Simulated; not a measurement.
NH3 on the 1x1 (100) surface of monoclinic ZrO2 (cut with top plane 2 O), one in a 1x1 cell, started at the site 'bridge O-O (span 5.2 Å)'

Host crystal: monoclinic ZrO2, with a band gap (PBE, scalar-relativistic without spin-orbit coupling).

Computed with HSE06, at the PBE geometry (plane waves to 420 eV, PAW).

Set-up: 28 atoms, 9.4 Å thick at the start under the adsorbate (thin: gaps and levels are the slab's own); mesh 3x3x1; 0.01 eV smearing; dipole correction on; single point; no symmetry held, on the structure that PBE left; no spin, no spin-orbit, no U, no dispersion correction. At the end it is bonded to Zr. In PBE it is, or lies within 0.03 eV of, the lowest of the starts that converged; the order may differ at this level.

| Quantity | Value |
|---|---|
| adsorption energy against NH3(g) at the same level | -1.32 eV |
| change of the step from the bottom to the top vacuum level, against the clean slab | -2.08 eV |
| height of the binding atom over the mean of the host atoms within 0.3 Å of the top one | 0.902 Å |
| nearest host atoms of the binding atom | Zr at 2.39 Å, O at 2.86 Å, O at 2.95 Å |
| caution | the clean host was not checked against rearrangement in a larger or rattled cell |
| note | in the relaxation the adsorbate left its starting site by 1.0 Å |
| cost | roughly 24 core-minutes |

A negative adsorption energy means that the adsorbate is more stable on the surface than in its reference.
